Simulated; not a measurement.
Functionals compared on NH2 on the 1x1 (100) surface of monoclinic HfO2 (cut with top plane 2 O), one in a 1x1 cell, started at the site 'hollow O-O-O over O at depth 6.8 Å', in the program (plane waves, PAW). The structure was relaxed with PBE; the other rows are single points on it, each with its references at the same level. Cutoff 420 eV (500 eV for r2SCAN). The points keep PBE's geometry, so the relaxation of a polaron and the settling of charge on one site are left out.

Host crystal: monoclinic HfO2, with a band gap (PBE, scalar-relativistic without spin-orbit coupling).

Set-up: 27 atoms, 9.3 Å thick at the start under the adsorbate (thin: gaps and levels are the slab's own); mesh 4x4x1; 0.01 eV smearing; dipole correction on; 12 atoms held, the rest relaxed; no symmetry held; spin-polarised, ending with about 1.0 μB a cell; orders that need a larger cell were not tried, no spin-orbit, no U, no dispersion correction. At the end it is bonded to Hf. In PBE it is, or lies within 0.03 eV of, the lowest of the starts that converged. These notes are the PBE run's. RPBE: The program's check for a lower electronic state was not made. r2SCAN: The program's check for a lower electronic state was not made. Adsorption energies are against NH3(g) − ½ H2(g). A negative adsorption energy means that the adsorbate is more stable on the surface than in its reference.

```json
[
 {"functional": "PBE", "adsorption energy (eV)": "1.22", "gap of the slab on its k-mesh (eV)": "0.19", "highest filled level below the top vacuum level (eV)": "5.62", "magnetic moment of the cell (μB)": "1.00", "rough cost of the single point": "–"},
 {"functional": "RPBE", "adsorption energy (eV)": "(withheld)", "gap of the slab on its k-mesh (eV)": "(withheld)", "highest filled level below the top vacuum level (eV)": "(withheld)", "magnetic moment of the cell (μB)": "1.00", "rough cost of the single point": "about 7 core-minutes (a rough figure)"},
 {"functional": "r2SCAN", "adsorption energy (eV)": "0.94", "gap of the slab on its k-mesh (eV)": "0.76", "highest filled level below the top vacuum level (eV)": "5.60", "magnetic moment of the cell (μB)": "1.00", "rough cost of the single point": "very roughly 11 core-minutes"}
]
```

Q: What belongs in the gaps?

A: 
- RPBE, adsorption energy (eV): 1.37
- RPBE, gap of the slab on its k-mesh (eV): 0.22
- RPBE, highest filled level below the top vacuum level (eV): 5.48

The program is a first-principles code.
